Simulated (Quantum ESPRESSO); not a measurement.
Worked example: self-consistent single point of FeAl (Pm-3m, 2 atoms in the cell) in Quantum ESPRESSO

Level of theory: PBE, PSlibrary ultrasoft (PBE) pseudopotentials (plane waves; Quantum ESPRESSO).

Input:

```fortran
&CONTROL
  calculation = 'scf'
  prefix = 'run'
  outdir = './work'
  pseudo_dir = './'
  tprnfor = .true.
  tstress = .true.
/
&SYSTEM
  ibrav = 1
  A = 2.910000000
  nat = 2
  ntyp = 2
  ecutwfc = 55
  ecutrho = 330
  occupations = 'smearing'
  smearing = 'fermi-dirac'
  degauss = 0.0073499
/
&ELECTRONS
  conv_thr = 1.0d-10
  mixing_beta = 0.4
/
ATOMIC_SPECIES
Al    26.9815  Al.pbe-n-rrkjus_psl.1.0.0.UPF
Fe    55.8450  Fe.pbe-n-rrkjus_psl.1.0.0.UPF
ATOMIC_POSITIONS {crystal}
Al    0.500000000    0.500000000    0.500000000
Fe    0.000000000    0.000000000    0.000000000
K_POINTS {automatic}
11 11 11  0 0 0
```

The program printed (abridged):

```
     file Fe.pbe-n-rrkjus_psl.1.0.0.UPF: wavefunction(s)  3D renormalized
     G-vector sticks info
     --------------------
     sticks:   dense  smooth     PW     G-vecs:    dense   smooth      PW
     Sum         793     517    169                16831     9093    1575

     bravais-lattice index     =            1
     lattice parameter (alat)  =       5.4991  a.u.
     unit-cell volume          =     166.2936 (a.u.)^3
     number of atoms/cell      =            2
     number of atomic types    =            2
     number of electrons       =        11.00
     number of Kohn-Sham states=           10
     kinetic-energy cutoff     =      55.0000  Ry
     charge density cutoff     =     330.0000  Ry
     scf convergence threshold =      1.0E-10
     mixing beta               =       0.4000
     number of iterations used =            8  plain     mixing
     Exchange-correlation= PBE
                           (   1   4   3   4   0   0   0)

     crystal axes: (cart. coord. in units of alat)
               a(1) = (   1.000000   0.000000   0.000000 )
               a(2) = (   0.000000   1.000000   0.000000 )
               a(3) = (   0.000000   0.000000   1.000000 )

     reciprocal axes: (cart. coord. in units 2 pi/alat)
               b(1) = (  1.000000  0.000000  0.000000 )
               b(2) = (  0.000000  1.000000  0.000000 )
               b(3) = (  0.000000  0.000000  1.000000 )

     ./Al.pbe-n-rrkjus_psl.1.0.0.UPF
     Pseudo is Ultrasoft + core correction, Zval =  3.0
     Using radial grid of 1135 points,  6 beta functions with:
     Q(r) pseudized with 0 coefficients

     ./Fe.pbe-n-rrkjus_psl.1.0.0.UPF
     Pseudo is Ultrasoft + core correction, Zval =  8.0
     Using radial grid of 1191 points,  6 beta functions with:
     Q(r) pseudized with 0 coefficients

     atomic species   valence    mass     pseudopotential
     Al                3.00    26.98150     Al( 1.00)
     Fe                8.00    55.84500     Fe( 1.00)

     48 Sym. Ops., with inversion, found

   Cartesian axes

     site n.     atom                  positions (alat units)
         1        Al     tau(   1) = (   0.5000000   0.5000000   0.5000000  )
         2        Fe     tau(   2) = (   0.0000000   0.0000000   0.0000000  )

     number of k points=    56  Fermi-Dirac smearing, width (Ry)=  0.0073
                       cart. coord. in units 2pi/alat
        k(    1) = (   0.0000000   0.0000000   0.0000000), wk =   0.0015026
        k(    2) = (   0.0000000   0.0000000   0.0909091), wk =   0.0090158
        k(    3) = (   0.0000000   0.0000000   0.1818182), wk =   0.0090158
   [... 53 lines left out ...]

     Dense  grid:    16831 G-vectors     FFT dimensions: (  32,  32,  32)

     Smooth grid:     9093 G-vectors     FFT dimensions: (  25,  25,  25)

     Initial potential from superposition of free atoms

     starting charge      10.9973, renormalised to      11.0000

     Self-consistent Calculation

     iteration #  1     ecut=    55.00 Ry     beta= 0.40
     Davidson diagonalization with overlap
     ethr =  1.00E-02,  avg # of iterations =  4.7

     Threshold (ethr) on eigenvalues was too large:
     Diagonalizing with lowered threshold

     Davidson diagonalization with overlap
     ethr =  4.98E-04,  avg # of iterations =  2.5

     total energy              =     -66.30655147 Ry
     estimated scf accuracy    <       0.06889756 Ry

     iteration #  2     ecut=    55.00 Ry     beta= 0.40
     Davidson diagonalization with overlap
     ethr =  6.26E-04,  avg # of iterations =  2.0

     total energy              =     -66.30770961 Ry
     estimated scf accuracy    <       0.14868833 Ry

     iteration #  3     ecut=    55.00 Ry     beta= 0.40
     Davidson diagonalization with overlap
     ethr =  6.26E-04,  avg # of iterations =  1.5

     total energy              =     -66.32493422 Ry
     estimated scf accuracy    <       0.00557524 Ry

   [... 8 blocks of this kind left out ...]

     iteration # 12     ecut=    55.00 Ry     beta= 0.40
     Davidson diagonalization with overlap
     ethr =  1.78E-12,  avg # of iterations =  3.8

     total energy              =     -66.32586191 Ry
     estimated scf accuracy    <          1.8E-10 Ry

     iteration # 13     ecut=    55.00 Ry     beta= 0.40
     Davidson diagonalization with overlap
     ethr =  1.60E-12,  avg # of iterations =  1.0

     End of self-consistent calculation

          k = 0.0000 0.0000 0.0000 (  1189 PWs)   bands (ev):

     0.7390   8.7835   8.7835  11.0163  11.0163  11.0163  17.1086  17.1086
    17.1086  20.1417

          k = 0.0000 0.0000 0.0909 (  1169 PWs)   bands (ev):

     0.8894   8.7585   8.8289  10.9229  10.9229  11.0260  15.9388  17.3306
    17.3306  20.1063

   [... 54 blocks of this kind left out ...]

     the Fermi energy is    10.8838 ev

!    total energy              =     -66.32586191 Ry
     estimated scf accuracy    <          2.7E-11 Ry
     smearing contrib. (-TS)   =      -0.00730232 Ry
     internal energy E=F+TS    =     -66.31855959 Ry

     The total energy is F=E-TS. E is the sum of the following terms:
     one-electron contribution =      -0.41796062 Ry
     hartree contribution      =      12.26697511 Ry
     xc contribution           =     -33.50290030 Ry
     ewald contribution        =     -44.66467378 Ry

     convergence has been achieved in  13 iterations

     Forces acting on atoms (cartesian axes, Ry/au):

     atom    1 type  1   force =     0.00000000    0.00000000    0.00000000
     atom    2 type  2   force =     0.00000000    0.00000000    0.00000000

     Total force =     0.000000     Total SCF correction =     0.000000

          total   stress  (Ry/bohr**3)                   (kbar)     P=      -66.68
  -0.00045331   0.00000000   0.00000000          -66.68        0.00        0.00
   0.00000000  -0.00045331   0.00000000            0.00      -66.68        0.00
   0.00000000   0.00000000  -0.00045331            0.00        0.00      -66.68

   JOB DONE.
```

The run converged in 13 iterations.

The starting cell has typed, rounded lattice constants, without a prior relaxation at this level. Spin polarisation is off, so the energy and pressure are those of the non-magnetic state, whereas PBE's ground state for this B2 compound is ferromagnetic. With a pressure of about -7 GPa the cell is away from its equilibrium volume at this level.
